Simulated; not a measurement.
```xyz
12
Lattice="3.3186 0.0000 0.0000 -1.6593 2.8740 0.0000 0.0000 0.0000 31.2118" Properties=species:S:1:pos:R:3 pbc="T T T"
Sc     0.0000     0.0000     0.0000
Sc     0.0000     1.9160     2.6259
Sc     0.0000     0.0000     5.2089
Sc     0.0000     1.9160     7.8030
Sc     0.0000     0.0000    10.3970
Sc     0.0000     1.9160    12.9800
Sc     0.0000     0.0000    15.6059
Sc     0.0000     3.8319    18.2319
Sc     0.0000     0.0000    20.8148
Sc     0.0000     3.8319    23.4089
Sc     0.0000     0.0000    26.0029
Sc     0.0000     3.8319    28.5859
```

These are PBE (plane waves to 420 eV, PAW) values and carry that method's errors. Spin–orbit coupling is left out. Its k-point mesh 27×27×4, Fermi–Dirac width 0.1 eV.

Task: This stack holds a planar fault. Which, and at what energy?

Result: 2 × I1 fault in 2H of Sc, layers chhhhhchhhhh; about 80 mJ/m² each.
